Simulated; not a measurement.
Base system: TaS2 in the CdI2 type structure (space group P-3m1, No. 164; a = 3.332 Å, c = 5.785 Å; layered, stacked along the Cartesian z axis; relaxed with 0.1 eV smearing). Axes: x lies along a and z along c of the hexagonal cell.

(Cell as relaxed with PBE-D3(BJ).)

Levels (PAW, earlier PAW set): PBE-D3(BJ) (420 eV, no SOC); r2SCAN+rVV10 (500 eV, no SOC).

Each level relaxes its own structure.

```tsv
base	PBE-D3(BJ)	r2SCAN+rVV10
volume per atom	18.54 Å³	19.49 Å³
lattice parameter a	333.2 pm	336.9 pm
band gap	zero	zero
```

One thing is altered: the cell is stretched by 0.99 % along z with no lateral relaxation, atoms relaxed at fixed cell.

```tsv
quantity	PBE-D3(BJ)	r2SCAN+rVV10
stress (xx, yy, zz, yz, xz, xy; compression positive)	(-0.1, -0.1, -0.5, 0.0, 0.0, 0.0) GPa	(-0.1, -0.1, -0.4, 0.0, 0.0, 0.0) GPa
energy relative to the base (free energy F)	+0.3 meV/atom	+0.3 meV/atom
largest internal atomic displacement	0.014 Å	0.014 Å
shortest interatomic distance	246.7 pm	246.8 pm
```

The two agree on the energy relative to the base and largest internal atomic displacement. Neither level is exact; r2SCAN+rVV10 is the comparison here, not a measurement.

The cells carry an imposed strain or load. Stability against distortions was not tested. All final runs are without spin polarisation. An odd electron count without spin: TaS2.
